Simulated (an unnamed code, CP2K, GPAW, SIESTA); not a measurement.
# One structure in several programs: Cl (P1, 4 atoms in the cell)

Band-structure calculation.

```xyz
4
Lattice="2.2400 -3.1200 0.0000 2.2400 3.1200 0.0000 0.0000 0.0000 8.2600" Properties=species:S:1:pos:R:3 pbc="T T T"
Cl     3.9367     0.0089     7.4293
Cl     2.7739    -0.0081     3.2852
Cl     1.7016    -0.0102     4.9795
Cl     0.5477     0.0094     0.8260
```

Shared settings, as the unnamed code writes them: kpoints.mp_grid.grid = 7 7 3; scf.occupations.method = fermi_dirac; scf.occupations.width = 0.02 eV. Potentials and cutoffs stand in the table.

```tsv
code	model	gap along the path (eV)	smallest direct gap (eV)	cutoff
CP2K	PBE, GPW, DZVP-MOLOPT-SR-GTH basis, GTH-PBE potentials (GTH_POTENTIALS)	2.45	2.46	grid 400 Ry
SIESTA	GGA PBE, numerical atomic orbitals TZP, PseudoDojo PBE standard norm-conserving potentials (rewritten from UPF to PSML)	2.55	2.56	grid 300 Ry
unnamed code	PBE, PAW files	2.54	2.56	default
GPAW	PBE, GPAW PAW datasets PBE (gpaw-data 1.0.1)	2.54	2.56	550 eV
```

The spread over the programs that give each value: gap along the path within 0.10 eV; smallest direct gap within 0.10 eV.

CP2K and SIESTA use small atom-centred bases, whose incompleteness enters pressures, forces and empty levels differently from a plane-wave cutoff.

The starting cell has typed, rounded lattice constants, without a prior relaxation at this level. Its atoms were displaced at random from the sites of space group no. 64.

Left out of this page: Quantum ESPRESSO (not drawn, or without a comparable value).

Keys are those of the unnamed code.
